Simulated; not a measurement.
Surface energy of the (30-31) surface of hcp Sc in its 1x1 cell, outermost plane spacing 0.47 Å in the ideal cut, worked from total energies, which count from the potentials' own zero.

Calculation: r2SCAN, at the PBE geometry (plane waves to 500 eV, PAW).

Set-up: 24 atoms, 10.8 Å thick at the start; mesh 11x3x1; 0.1 eV smearing; dipole correction on; single point; on the structure that PBE left under its start's symmetry; no spin, no spin-orbit, no U.

```tsv
quantity	value
slab, Sc24	-51365.0784 eV
bulk cell, Sc2, on the slab's in-plane mesh	-4281.1443 eV
area of one face	52.322 Å²
```

Problem. What surface energy follows, as the mean over the slab's two faces?

Solution. the slab holds N = 12 bulk cells, so E(slab) − N·E(bulk) = 8.654 eV. Divided by 2A = 104.64 Å² this is 82.7 meV/Å², and with 1 eV/Å² = 16.02 J/m², γ = 1.32 J/m².
